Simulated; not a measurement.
Starting geometry of a relaxation of a model of amorphous Si$_{24}$O$_{51}$Y$_{2}$, as a machine-learned potential (CHGNet) left it. It is a model cell: composition and starting density were chosen by hand, and all elements were melted together.

```
Y2O51Si24
1.0
   10.51372     0.00000     0.00000
    0.00000    10.51372     0.00000
    0.00000     0.00000    10.51372
Si O Y
24 51 2
Direct
  0.81064   0.83524   0.57885
  0.92197   0.56914   0.94180
  0.75066   0.99441   0.33903
  0.65028   0.74590   0.21258
  0.96424   0.46121   0.43911
  0.50863   0.13430   0.27646
  0.56912   0.67880   0.48183
  0.38064   0.71938   0.15268
  0.29430   0.54223   0.77165
  0.04251   0.74595   0.45252
  0.80861   0.16138   0.87361
  0.09509   0.04196   0.83987
  0.01990   0.00614   0.31152
  0.43968   0.49155   0.00463
  0.15676   0.33289   0.59450
  0.91131   0.36865   0.70952
  0.65436   0.93985   0.77614
  0.54958   0.48413   0.66265
  0.64118   0.29997   0.07745
  0.18168   0.05894   0.55074
  0.16289   0.74917   0.92515
  0.81310   0.49844   0.18979
  0.31831   0.81733   0.44203
  0.65313   0.65393   0.85996
  0.32579   0.78159   0.28671
  0.57664   0.68001   0.32977
  0.20709   0.11914   0.90954
  0.19140   0.74761   0.49575
  0.91272   0.48500   0.07187
  0.87449   0.43135   0.31665
  0.07202   0.07339   0.44408
  0.95196   0.09586   0.87688
  0.71409   0.88252   0.23871
  0.70140   0.04900   0.87853
  0.11188   0.89360   0.90279
  0.55524   0.00488   0.67955
  0.22323   0.45188   0.66732
  0.52798   0.33399   0.66961
  0.95138   0.77063   0.57552
  0.79632   0.65823   0.92149
  0.44351   0.76565   0.51524
  0.56302   0.52839   0.51411
  0.38126   0.56352   0.13440
  0.09576   0.37628   0.45749
  0.60677   0.18113   0.16553
  0.80745   0.25987   0.74962
  0.01695   0.85013   0.34011
  0.52468   0.77325   0.12014
  0.31721   0.47233   0.90919
  0.44461   0.23082   0.37586
  0.27368   0.77559   0.04303
  0.61828   0.06797   0.37696
  0.88333   0.44085   0.57232
  0.93951   0.47511   0.81949
  0.12106   0.01520   0.68600
  0.41315   0.03771   0.20576
  0.22694   0.68075   0.80171
  0.79397   0.89881   0.71592
  0.11175   0.03140   0.19365
  0.04503   0.66112   0.96812
  0.77014   0.64946   0.18810
  0.24937   0.20348   0.57470
  0.76164   0.25725   0.98854
  0.29974   0.96975   0.49081
  0.01064   0.60421   0.40520
  0.50656   0.35193   0.01482
  0.87705   0.06424   0.28070
  0.66710   0.55066   0.74270
  0.04288   0.28652   0.68800
  0.69580   0.73695   0.54700
  0.54694   0.58989   0.95301
  0.68365   0.42019   0.16458
  0.60633   0.80088   0.83536
  0.80402   0.94643   0.47448
  0.43012   0.57392   0.71070
  0.26506   0.00847   0.07563
  0.48747   0.16613   0.56861
```

All values below come from PBE, scalar-relativistic without spin-orbit coupling (plane waves to 420 eV, PAW). Sampling: the zone centre alone; Fermi-Dirac width 0.02 eV; no spin polarisation. The cell may change its shape at fixed volume.

Neighbours within Si-Si 2.60 Å, Si-O 1.90 Å, Si-Y 3.09 Å, O-O 1.58 Å, O-Y 2.82 Å, Y-Y 3.74 Å count as bonded. Two cations that share two anions don't count as bonded, nor two that share one unless they lie closer than Si-Si 2.38 Å, Si-Y 3.01 Å, Y-Y 3.64 Å.

Problem. What does the relaxation do?

Solution. The energy falls by 14 meV/atom in 11 steps, and the largest force component goes from 0.46 to 0.017 eV/Å. The run converged. Stress components of up to 0.0 GPa stay. Mean coordination at one set of cut-offs (metal atoms count anions alone where O, N, F or Cl are present): Si 4.00 to 4.00, O 2.08 to 2.08, Y 5.00 to 5.00.

Problem. How do the atoms move (Å, apart from the cell's own change and a common shift)?

Solution. 
```tsv
atom	dx	dy	dz
O70	0.30	-0.18	-0.30
O58	-0.12	-0.34	0.05
O33	-0.15	-0.07	0.30
O34	-0.06	0.13	-0.29
O56	-0.01	0.28	-0.12
O26	0.09	-0.27	-0.11
O74	-0.13	0.08	0.24
Si7	0.20	-0.13	-0.14
O67	-0.15	-0.06	0.21
Y76	-0.19	0.09	0.15
O59	-0.13	0.00	0.22
O41	0.22	-0.02	-0.13
O45	0.06	0.18	0.15
Si6	-0.04	0.23	-0.02
O50	-0.11	0.21	0.00
O39	0.19	0.13	0.04
O31	-0.11	-0.06	0.20
O32	-0.05	-0.01	-0.23
Si3	-0.09	0.00	0.21
O72	0.13	0.10	-0.16
O36	-0.08	-0.07	-0.19
O28	0.16	-0.12	-0.06
O55	0.18	-0.07	0.08
O75	-0.12	0.04	-0.16
O27	-0.12	-0.01	0.15
O46	-0.04	0.18	0.02
O73	-0.14	0.12	0.04
O52	-0.09	0.15	0.06
Si13	-0.08	-0.04	0.16
O49	0.09	0.02	-0.15
O44	-0.05	-0.16	0.06
Si11	-0.05	0.06	-0.14
O65	0.01	-0.05	0.14
Si22	0.13	0.02	-0.07
Si17	-0.09	-0.03	-0.11
O62	0.03	-0.11	0.10
Si14	0.08	0.02	-0.12
O43	0.08	-0.01	-0.11
O66	0.09	-0.03	-0.10
O63	0.05	-0.13	0.03
O61	0.12	0.06	-0.02
O42	0.11	-0.08	-0.02
Y77	-0.02	0.05	-0.12
O29	0.13	-0.01	-0.03
O57	-0.13	0.01	0.01
Si20	0.01	-0.09	0.09
Si23	0.08	-0.09	-0.03
Si10	0.10	-0.03	0.05
O68	-0.05	0.10	-0.04
Si15	-0.04	-0.08	0.06
Si24	-0.07	0.08	0.01
O40	-0.07	0.02	0.07
O35	-0.09	0.03	0.04
O47	0.01	-0.06	0.08
Si1	0.06	-0.07	0.00
Si4	-0.01	-0.06	0.07
O71	-0.02	0.04	-0.08
O30	0.07	0.02	-0.05
Si19	0.08	-0.01	0.02
O64	-0.01	-0.08	-0.01
Si9	-0.02	0.02	-0.08
O37	-0.08	-0.03	0.00
O54	0.04	0.07	-0.01
Si18	-0.02	0.04	-0.07
O48	-0.03	0.01	0.07
Si21	-0.06	0.00	0.04
O38	0.05	0.03	-0.04
Si16	-0.03	0.06	-0.01
O60	0.00	0.03	0.06
Si5	-0.02	-0.02	0.04
Si2	0.02	0.03	0.04
O51	-0.03	0.04	0.02
O69	-0.01	-0.04	0.00
O53	-0.03	0.02	-0.01
O25	0.03	-0.01	-0.01
Si12	0.00	-0.02	-0.01
Si8	0.01	-0.01	-0.01
```
